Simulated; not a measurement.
Start of a relaxation of rock-salt MgO (1 1 1) on 4H silicon carbide (0 0 1) (film strained to the substrate, faces as cut), prepared with a machine-learned potential:

```
CELL_PARAMETERS angstrom
      3.09409     0.00000    -0.00372
      1.54704     2.67956    -0.00126
     -1.19926    -0.66270    32.44861
ATOMIC_POSITIONS crystal
  Si 0.98016 0.01220 0.04828
  Si 0.04929 0.05183 0.20407
  Si 0.35265 0.36920 0.12601
  Si 0.73741 0.73715 0.28214
  C  0.01283 0.03117 0.10627
  C  0.06529 0.06570 0.26241
  C  0.37690 0.38049 0.18441
  C  0.64119 0.67504 0.02615
  Si 0.09025 0.08997 0.36011
  Si 0.12807 0.12925 0.51534
  Si 0.44324 0.44275 0.43816
  Si 0.80880 0.81846 0.59413
  C  0.10464 0.10460 0.41859
  C  0.13838 0.14638 0.57490
  C  0.45643 0.45808 0.49691
  C  0.75159 0.75186 0.34059
  Mg 0.77626 0.86458 0.67397
  Mg 0.12036 0.22117 0.75054
  Mg 0.47300 0.57209 0.82478
  Mg 0.83430 0.92151 0.89917
  Mg 0.23793 0.27524 0.97587
  O  0.44422 0.54527 0.71344
  O  0.79594 0.89700 0.78720
  O  0.15155 0.24678 0.86131
  O  0.51094 0.60118 0.93461
```

The numbers are results of PBE (plane waves to 420 eV, PAW), not measurements. No spin–orbit coupling; the runs are not spin-polarised. Its k-point mesh 9×9×1, Fermi–Dirac width 0.05 eV.

Held fixed: cell quantities a, b, gamma; free forces relaxed under 0.04 eV/Å.

Question: What does it relax into, and how much energy is released?

Answer: The energy falls by 0.392 eV, and the end has space group Cm.

```
CELL_PARAMETERS angstrom
      3.09361    -0.00025    -0.05478
      1.54654     2.67929    -0.05467
     -1.73466    -1.00001    32.36588
ATOMIC_POSITIONS crystal
  Si 0.98808 0.02596 0.04835
  Si 0.07208 0.10986 0.20504
  Si 0.36609 0.40393 0.12669
  Si 0.77802 0.81569 0.28342
  C  0.02309 0.06094 0.10706
  C  0.10152 0.13920 0.26372
  C  0.39569 0.43349 0.18557
  C  0.64861 0.68647 0.02733
  Si 0.15064 0.18815 0.36177
  Si 0.22924 0.26636 0.51845
  Si 0.52329 0.56061 0.44015
  Si 0.93566 0.97258 0.59763
  C  0.18010 0.21747 0.42045
  C  0.25872 0.29569 0.57709
  C  0.55286 0.59002 0.49901
  C  0.80758 0.84511 0.34229
  Mg 0.64020 0.67667 0.67056
  Mg 0.01166 0.04789 0.74626
  Mg 0.38295 0.41909 0.82155
  Mg 0.75503 0.79127 0.89684
  Mg 0.14954 0.18657 0.97334
  O  0.32610 0.36242 0.70878
  O  0.69737 0.73354 0.78404
  O  0.06855 0.10473 0.85937
  O  0.43897 0.47524 0.93461
```
